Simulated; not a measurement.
Start of a relaxation of (AlN)4/(GaN)4 wurtzite (0001) superlattice on AlN:

```yaml
crystal:
  lattice:
    - [3.13020, 0.00000, 0.00000]
    - [-1.56510, 2.71083, 0.00000]
    - [0.00000, 0.00000, 20.71865]
  atoms:
    - { symbol: Al, position: [0.33333, 0.66667, 0.00000] }
    - { symbol: N, position: [0.33333, 0.66667, 0.09107] }
    - { symbol: Al, position: [0.66667, 0.33333, 0.12111] }
    - { symbol: N, position: [0.66667, 0.33333, 0.21218] }
    - { symbol: Al, position: [0.33333, 0.66667, 0.24222] }
    - { symbol: N, position: [0.33333, 0.66667, 0.33329] }
    - { symbol: Al, position: [0.66667, 0.33333, 0.36333] }
    - { symbol: N, position: [0.66667, 0.33333, 0.45440] }
    - { symbol: Ga, position: [0.33333, 0.66667, 0.48637] }
    - { symbol: N, position: [0.33333, 0.66667, 0.58329] }
    - { symbol: Ga, position: [0.66667, 0.33333, 0.61526] }
    - { symbol: N, position: [0.66667, 0.33333, 0.71218] }
    - { symbol: Ga, position: [0.33333, 0.66667, 0.74415] }
    - { symbol: N, position: [0.33333, 0.66667, 0.84107] }
    - { symbol: Ga, position: [0.66667, 0.33333, 0.87304] }
    - { symbol: N, position: [0.66667, 0.33333, 0.96996] }
```

All values below come from PBE (plane waves to 420 eV, PAW). Spin–orbit coupling is left out. Its k-point mesh 9×9×1, Fermi–Dirac width 0.01 eV.

Held fixed: cell quantities a, b, angles; free forces relaxed under 0.02 eV/Å.

Task: What does it relax into, and how much energy is released?

Result: The energy falls by 0.053 eV, and the end has space group P3m1, which the start had and the run cannot lower.

```yaml
crystal:
  lattice:
    - [3.13020, 0.00000, 0.00000]
    - [-1.56510, 2.71083, 0.00000]
    - [0.00000, 0.00000, 20.67969]
  atoms:
    - { symbol: Al, position: [0.33333, 0.66667, 0.99821] }
    - { symbol: N, position: [0.33333, 0.66667, 0.09043] }
    - { symbol: Al, position: [0.66667, 0.33333, 0.11985] }
    - { symbol: N, position: [0.66667, 0.33333, 0.21201] }
    - { symbol: Al, position: [0.33333, 0.66667, 0.24142] }
    - { symbol: N, position: [0.33333, 0.66667, 0.33359] }
    - { symbol: Al, position: [0.66667, 0.33333, 0.36289] }
    - { symbol: N, position: [0.66667, 0.33333, 0.45502] }
    - { symbol: Ga, position: [0.33333, 0.66667, 0.48843] }
    - { symbol: N, position: [0.33333, 0.66667, 0.58383] }
    - { symbol: Ga, position: [0.66667, 0.33333, 0.61672] }
    - { symbol: N, position: [0.66667, 0.33333, 0.71217] }
    - { symbol: Ga, position: [0.33333, 0.66667, 0.74505] }
    - { symbol: N, position: [0.33333, 0.66667, 0.84050] }
    - { symbol: Ga, position: [0.66667, 0.33333, 0.87352] }
    - { symbol: N, position: [0.66667, 0.33333, 0.96932] }
```
